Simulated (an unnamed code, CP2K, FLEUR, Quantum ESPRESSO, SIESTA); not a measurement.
One structure in several programs: LaAl2Cu3 (Cmmm, 6 atoms in the cell)

Self-consistent single point.

```
CELL_PARAMETERS angstrom
      2.68800    -4.51426     0.00000
      2.68800     4.51426     0.00000
      0.00000     0.00000     4.17089
ATOMIC_POSITIONS crystal
  La 0.00000 0.00000 0.00000
  Al 0.50000 0.00000 0.50000
  Al 0.00000 0.50000 0.50000
  Cu 0.66109 0.33891 0.00000
  Cu 0.33891 0.66109 0.00000
  Cu 0.50000 0.50000 0.50000
```

All programs got the same cell, k-point mesh and kind of occupations (in the unnamed code's words: kpoints.mp_grid.grid = 5 5 6; scf.occupations.method = fermi_dirac; scf.occupations.width = 0.0073 Ry); potentials, basis and cutoffs are each program's usual ones.

```
code                                                                                                                                      model  pressure (GPa)  largest force (eV/Å)  k-points           cutoff
----------------  -----------------------------------------------------------------------------------------------------------------------------  --------------  --------------------  --------  ---------------
SIESTA            GGA PBEsol, numerical atomic orbitals DZP, PseudoDojo PBEsol standard norm-conserving potentials (rewritten from UPF to PSML)           -1.42                 0.090        78      grid 400 Ry
FLEUR                                                                           PBEsol, all-electron FLAPW (FLEUR), scalar-relativistic valence               –                 0.004        36  Kmax 4.3 1/bohr
Quantum ESPRESSO                                                                           PBEsol, GBRV 1.5 ultrasoft (PBESOL) pseudopotentials           -2.70                 0.006        36            50 Ry
CP2K                                                                 PBEsol, GPW, TZVP-MOLOPT-SR-GTH basis, GTH-PBE potentials (GTH_POTENTIALS)           -0.61                 0.035        76      grid 600 Ry
unnamed                                                                                                         PBEsol, PAW files made with PBE           -2.34                 0.001        36          default
```

A dash marks a value that a program does not give, or that is left out as unsure.

The spread over the programs that give each value: pressure within 2.09 GPa; largest force within 0.089 eV/Å.

The starting cell comes from a database of computed structures (which also holds hypothetical and non-ambient phases and stackings), without a prior relaxation at this level. Its lattice was rescaled by a random factor within 2.5 % of one. On the unnamed code's run: Spin polarisation is off.

**Question.** Why do the programs differ, and what cannot be compared?

**Answer.** Differences of this kind can come from the potentials, where these differ, and from what each basis and cutoff leave unconverged. The valence holds different numbers of electrons (SIESTA 74, FLEUR 50, Quantum ESPRESSO 74, CP2K 50, the unnamed code 74). The zero of total energies and Fermi levels follows the potentials and each program's conventions, so they are not compared here. SIESTA and CP2K use small atom-centred bases, whose incompleteness enters pressures, forces and empty levels differently from a plane-wave cutoff. FLEUR treats all electrons, but the usual bases taken here (sphere radii, linearisation, local orbitals, empty states) were not tested for convergence, so the values are no reference for the others. The unnamed code's pressure is given at a fixed set of plane waves, as the other plane-wave codes print theirs; with its correction for the finite basis it is -2.29 GPa. The unnamed code's smearing width was typed in Ry to four decimals, so it matches the others to a few per cent. The programs reduce the same mesh by symmetry to different extents, which changes the work and not the result. In the pressure, SIESTA (by 1.10) and CP2K (by 1.91) lie more than 1 GPa from the median of the plane-wave programs. In the force vectors, SIESTA lies more than 0.08 eV/Å from the median of the plane-wave programs.

Left out of this page: ABINIT (stopped by limits of time or memory); Elk (not drawn, or without a comparable value).

Keys are those of the unnamed code.
